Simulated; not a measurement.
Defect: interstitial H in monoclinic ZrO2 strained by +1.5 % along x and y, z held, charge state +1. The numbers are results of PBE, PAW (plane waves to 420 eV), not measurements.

96-site cell at the strained lattice (strain from the relaxed PBE one, atoms relaxed), the Γ point alone, smearing 0.01 eV, spin-restricted, no finite-size correction. Static, classical nuclei. The charge state is imposed; whether it is stable for some Fermi level was not computed. Sites that were not tried may lie lower.

Barriers: single points on a 2×2×2 k-point mesh shifted by half a step at the bands' geometries.

Relaxed starting cell (atoms counted from 1):

```
CELL_PARAMETERS angstrom
     10.53436     0.00000     0.00000
      0.00000    10.64080     0.00000
     -1.83419     0.00000    10.60481
ATOMIC_POSITIONS crystal
  Zr 0.13966 0.22938 0.35959
  Zr 0.13769 0.22767 0.85317
  Zr 0.13667 0.72633 0.35484
  Zr 0.13675 0.72594 0.85387
  Zr 0.63606 0.22590 0.35587
  Zr 0.63746 0.22762 0.85408
  Zr 0.63834 0.72670 0.35638
  Zr 0.63852 0.72803 0.85495
  Zr 0.36325 0.27369 0.14385
  Zr 0.36346 0.27292 0.64519
  Zr 0.36538 0.77083 0.14502
  Zr 0.36308 0.77212 0.64385
  Zr 0.85155 0.28225 0.14188
  Zr 0.86293 0.27240 0.64391
  Zr 0.86303 0.77365 0.14561
  Zr 0.86231 0.77223 0.64578
  Zr 0.36339 0.47718 0.39464
  Zr 0.36280 0.47724 0.89426
  Zr 0.36268 0.97614 0.39402
  Zr 0.36581 0.97768 0.89152
  Zr 0.86354 0.47733 0.39529
  Zr 0.86343 0.47749 0.89295
  Zr 0.86093 0.97610 0.39792
  Zr 0.86421 0.97834 0.89494
  Zr 0.14928 0.01309 0.09702
  Zr 0.13731 0.02219 0.60427
  Zr 0.13731 0.52250 0.10500
  Zr 0.13735 0.52300 0.60534
  Zr 0.63698 0.02267 0.10498
  Zr 0.63671 0.02214 0.60603
  Zr 0.63565 0.52612 0.10365
  Zr 0.63698 0.52257 0.60507
  O  0.03133 0.08734 0.42362
  O  0.03513 0.08685 0.92553
  O  0.03202 0.58726 0.42585
  O  0.03218 0.58615 0.92544
  O  0.53096 0.08652 0.42504
  O  0.53345 0.08606 0.92411
  O  0.53232 0.58578 0.42482
  O  0.53117 0.58871 0.92523
  O  0.46718 0.41457 0.07463
  O  0.46761 0.41322 0.57439
  O  0.46751 0.91326 0.07380
  O  0.46702 0.91349 0.57392
  O  0.96783 0.41013 0.07336
  O  0.96849 0.41244 0.57343
  O  0.96991 0.91698 0.07754
  O  0.96795 0.91277 0.57524
  O  0.46635 0.33541 0.32444
  O  0.46812 0.33690 0.82460
  O  0.46831 0.83597 0.32522
  O  0.46922 0.83702 0.82346
  O  0.96740 0.33747 0.32116
  O  0.96819 0.33703 0.82316
  O  0.96796 0.83766 0.32497
  O  0.96834 0.83708 0.82591
  O  0.01962 0.15047 0.17601
  O  0.03249 0.16297 0.67414
  O  0.03174 0.66301 0.17485
  O  0.03158 0.66245 0.67626
  O  0.53250 0.16338 0.17511
  O  0.53245 0.16314 0.67543
  O  0.53246 0.66376 0.17618
  O  0.53295 0.66317 0.67518
  O  0.22716 0.37116 0.48654
  O  0.22755 0.37136 0.98604
  O  0.22751 0.87140 0.48467
  O  0.22770 0.87301 0.98542
  O  0.72817 0.37000 0.48559
  O  0.72530 0.37529 0.98554
  O  0.72703 0.87023 0.48809
  O  0.72978 0.87357 0.98733
  O  0.27609 0.12875 0.01136
  O  0.27203 0.12958 0.51196
  O  0.27165 0.62955 0.01321
  O  0.27233 0.62819 0.51324
  O  0.77143 0.13285 0.01389
  O  0.77140 0.12695 0.51365
  O  0.77215 0.63054 0.01328
  O  0.77255 0.62801 0.51382
  O  0.26498 0.12019 0.25916
  O  0.27297 0.12110 0.76161
  O  0.27205 0.61904 0.26298
  O  0.27214 0.62117 0.76312
  O  0.77397 0.12164 0.26315
  O  0.77309 0.12119 0.76394
  O  0.77290 0.62226 0.26349
  O  0.77312 0.62154 0.76351
  O  0.22476 0.37533 0.23573
  O  0.22797 0.37851 0.73601
  O  0.22973 0.87586 0.23463
  O  0.22840 0.87817 0.73534
  O  0.72435 0.38081 0.23555
  O  0.72799 0.37846 0.73599
  O  0.72725 0.87908 0.23763
  O  0.72794 0.87860 0.73724
  H  0.96650 0.08069 0.19728
```
Cell charge +1.

End state 1 differs by these moves (Å; atoms that move under 0.08 Å are left out):

```tsv
atom	element	Δx	Δy	Δz
6	Zr	-0.07	0.05	-0.08
13	Zr	0.15	-0.01	0.10
24	Zr	0.02	-0.08	-0.08
25	Zr	-0.11	0.11	0.08
29	Zr	-0.08	-0.02	0.08
38	O	0.11	0.02	0.06
57	O	0.14	0.14	0.00
70	O	0.06	-0.19	0.02
72	O	0.03	-0.09	-0.04
77	O	0.26	-0.26	0.24
79	O	0.00	-0.09	0.01
81	O	0.08	0.02	0.04
85	O	-0.05	0.01	0.07
86	O	-0.05	-0.02	0.06
97	H	-0.80	-0.21	-1.15
```

Task: Predict the forward and backward barriers to end state 1 from PBE, PAW.

Result: forward 0.71 eV, backward 0.32 eV; at the saddle point atom 97 has neighbours O at 1.24, O at 1.26; Zr at 2.11 Å. The saddle point's order was not checked.
